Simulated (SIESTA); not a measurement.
SIESTA on Zr₂InAu₂ (P1, 10 atoms in the cell)

The first run did not converge. Several remedies were tried. Method: DFT, GGA PBEsol, numerical atomic orbitals TZP, PseudoDojo PBEsol standard norm-conserving potentials (rewritten from UPF to PSML).

This input was run:

```
# files in the folder: Zr.psml In.psml Au.psml (PseudoDojo PBEsol standard)
SystemName  Zr2InAu2
SystemLabel zr2inau2

NumberOfAtoms                10
NumberOfSpecies              3
%block ChemicalSpeciesLabel
  1 40 Zr
  2 49 In
  3 79 Au
%endblock ChemicalSpeciesLabel
LatticeConstant              1.0 Ang
%block LatticeVectors
     7.646740000    0.000000000    0.000000000
     0.000000000    7.646740000    0.000000000
     0.000000000    0.000000000    3.607560000
%endblock LatticeVectors
AtomicCoordinatesFormat      Ang
%block AtomicCoordinatesAndAtomicSpecies
     1.303455654    2.515012786    0.014855932  1
     6.417327730    5.105521836    0.077944941  1
     5.135558231    1.268013014   -0.032276839  1
     2.561566139    6.330437823    0.017446160  1
    -0.015400534    0.016486371    1.758216517  2
     3.862062504    3.841790997    1.713522456  2
     2.757039754    1.001906462    1.849505823  3
     4.787348631    6.693742087    1.797650756  3
     6.606989822    2.888234872    1.781936224  3
     0.994382070    4.749183752    1.843874422  3
%endblock AtomicCoordinatesAndAtomicSpecies

XC.functional                GGA
XC.authors                   PBEsol
PAO.BasisSize                TZP
PAO.EnergyShift              0.01 Ry
MeshCutoff                   350 Ry
%block kgrid.MonkhorstPack
    2   0   0  0.0
    0   2   0  0.0
    0   0   4  0.0
%endblock kgrid.MonkhorstPack
OccupationFunction           FD
ElectronicTemperature        100.0 meV

MaxSCFIterations             150
SCF.Mixer.Method             Broyden
SCF.Mixer.Weight             0.25
SCF.Mixer.History            6
SCF.DM.Tolerance             1.0E-04
Diag.ParallelOverK           true
WriteForces                  true
```

The program printed (abridged):

```
        iscf     Eharris(eV)        E_KS(eV)     FreeEng(eV)     dDmax    Ef(eV) dHmax(eV)
   scf:    1   -24739.325459   -25032.695104   -25032.915431  1.667231 -1.976911 34.597288
   scf:    2   -25122.745810   -25149.269466   -25149.469459  0.703272 -2.724815  6.595661
   scf:    3   -25160.850822   -25156.476434   -25156.710425  0.271524 -2.870674  4.151642
   scf:    4   -25156.376049   -25157.156915   -25157.403411  0.158174 -3.022251  2.677598
   scf:    5   -25157.055027   -25157.634181   -25157.895689  0.116000 -3.183782  1.604416
   [... 141 lines left out ...]
   scf:  147   -25157.967218   -25157.967217   -25158.224793  0.000063 -3.181297  0.001500
   scf:  148   -25157.967213   -25157.967215   -25158.224793  0.000062 -3.181295  0.001341
   scf:  149   -25157.967217   -25157.967216   -25158.224793  0.000050 -3.181296  0.001364
   scf:  150   -25157.967214   -25157.967216   -25158.224793  0.000069 -3.181297  0.001679
SCF_NOT_CONV: SCF did not converge in maximum number of steps (required).
SCF_NOT_CONV: SCF did not converge in maximum number of steps (required).
Geom step, scf iteration, dDmax, dHmax:    0   150      0.000069     0.000123
Geom step, scf iteration, dDmax, dHmax:    0   150      0.000069     0.000123

ABNORMAL_TERMINATION
ABNORMAL_TERMINATION
Stopping Program from Node:    0
Stopping Program from Node:    0
```

Which changes of the SCF settings fix it?

Three separate changes each brought convergence: SCF.Mixer.Weight 0.25 → 0.1, SCF.Mixer.Weight 0.25 → 0.3, or ElectronicTemperature 100 meV → 200 meV. The two runs with a new weight also had MaxSCFIterations raised to 300, but didn't need it. The higher electronic temperature also changes the free energy. The two runs with a shorter history were cut off by the time limit, so they don't show whether they would have converged.

| change | ending | iterations | electronic free energy (eV/atom) | net moment (μB/atom) |
|---|---|---|---|---|
| MaxSCFIterations: 150 → 300; SCF.Mixer.Weight: 0.25 → 0.1; SCF.Mix: Hamiltonian set explicitly (already the default) | converged | 17 | -2515.8225 | – |
| MaxSCFIterations: 150 → 300; SCF.Mixer.History: 6 → 2 | time limit | 168 | – | – |
| MaxSCFIterations: 150 → 300; SCF.Mixer.History: 6 → 1 | time limit | 137 | – | – |
| MaxSCFIterations: 150 → 300; SCF.Mixer.Weight: 0.25 → 0.3 | converged | 16 | -2515.8225 | – |
| ElectronicTemperature: 100 meV → 200 meV | converged | 16 | -2515.8579 | – |

The starting cell comes from a database of computed structures (which also holds hypothetical and non-ambient phases and stackings), without a prior relaxation at this level. Its atoms were displaced at random from the sites of space group no. 127.
